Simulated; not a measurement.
These are PBE (plane waves to 420 eV, PAW) values and carry that method's errors.

Host crystal: monoclinic ZrO2, with a band gap (PBE, scalar-relativistic without spin-orbit coupling).

Planar average of the electrostatic potential across the slab, in eV from the Fermi level, for Li on the 1x1 (100) surface of monoclinic ZrO2 (cut with top plane 2 O), one in a 1x1 cell, started at the site 'over Zr at depth 1.1 Å':

| z (Å) | V (eV) |
|---|---|
| 5.51 | 4.06 |
| 5.80 | 4.06 |
| 6.09 | 4.06 |
| 6.38 | 4.06 |
| 6.67 | 4.06 |
| 6.96 | 4.06 |
| 7.25 | 4.06 |
| 7.54 | 4.06 |
| 7.83 | 4.04 |
| 8.12 | 4.01 |
| 8.41 | 3.93 |
| 8.70 | 3.72 |
| 8.99 | 3.15 |
| 9.28 | 0.94 |
| 9.57 | -2.32 |
| 9.86 | -4.84 |
| 10.15 | -6.74 |
| 10.44 | -9.05 |
| 10.73 | -11.62 |
| 11.02 | -12.35 |
| 11.31 | -11.60 |
| 11.60 | -9.23 |
| 11.89 | -8.46 |
| 12.18 | -8.61 |
| 12.47 | -10.42 |
| 12.76 | -12.36 |
| 13.05 | -12.36 |
| 13.34 | -10.76 |
| 13.63 | -8.08 |
| 13.92 | -5.87 |
| 14.21 | -4.67 |
| 14.50 | -4.69 |
| 14.79 | -4.66 |
| 15.08 | -5.87 |
| 15.37 | -8.07 |
| 15.66 | -10.80 |
| 15.95 | -12.41 |
| 16.24 | -12.39 |
| 16.53 | -10.54 |
| 16.82 | -8.77 |
| 17.11 | -8.74 |
| 17.40 | -9.62 |
| 17.69 | -12.06 |
| 17.98 | -12.81 |
| 18.27 | -11.86 |
| 18.56 | -8.82 |
| 18.85 | -6.11 |
| 19.14 | -4.83 |
| 19.43 | -3.47 |
| 19.72 | -1.28 |
| 20.01 | 0.51 |
| 20.30 | 0.63 |
| 20.59 | 0.94 |
| 20.88 | 1.49 |
| 21.17 | 1.79 |
| 21.46 | 1.93 |
| 21.75 | 2.01 |
| 22.04 | 2.07 |
| 22.33 | 2.11 |
| 22.62 | 2.13 |
| 22.91 | 2.14 |
| 23.20 | 2.15 |
| 23.49 | 2.16 |
| 23.78 | 2.16 |
| 24.07 | 2.16 |
| 24.36 | 2.17 |
| 24.65 | 2.17 |

Model: 25-atom slab, 9.4 Å thick at the start under the adsorbate (thin: gaps and levels are the slab's own), 4x4x1 mesh, Fermi-Dirac 0.01 eV, dipole correction, 12 atoms held, the rest relaxed; no symmetry held; spin-polarised, ending with about 0.5 μB a cell, a value that depends on the mesh; orders that need a larger cell were not tried, no spin-orbit, no U, no dispersion correction. The slab shows no gap over 0.04 eV on its mesh. At the end it is bonded to 2 O + 3 Zr. In PBE it is, or lies within 0.03 eV of, the lowest of the starts that converged.

The surface cell has an area of 28.19 Å². What dipole along the normal does the step between the two vacuum levels imply?

the top vacuum level lies 1.89 eV below the bottom one; p = −ε₀ A ΔV (ε₀ = 0.005526 e/(V·Å)) gives 0.29 e·Å a cell.
